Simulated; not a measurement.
## A constructed model of the (111)B surface of 3C silicon carbide, C-terminated, (√3x√3)R30° Pb adatom at T4 (bottom of the slab: 3 H on 3 bottom sites)

Computed with PBE (plane waves to 420 eV, PAW).

Set-up: 28 atoms, 11.7 Å thick at the start with caps and adatoms (thin: gaps and levels are the slab's own); mesh 6x6x1; 0.025 eV smearing; dipole correction on; 6 atoms held, the rest relaxed; held to the start's symmetry, so lower structures may exist; spin-polarised, ending with about 0.9 μB a cell, a value that depends on the mesh; orders that need a larger cell were not tried, no spin-orbit, no U. The slab shows no gap on its mesh. In PBE it lies 0.03 eV a 1x1 cell over the lowest computed structure of the same composition ((√3x√3)R30° Pb adatom at H3).

```
Property                                         Value
-----------------------------  -----------------------
work function of the top face                  4.02 eV
energy released by relaxation                  0.57 eV
cost                           roughly 15 core-minutes
```
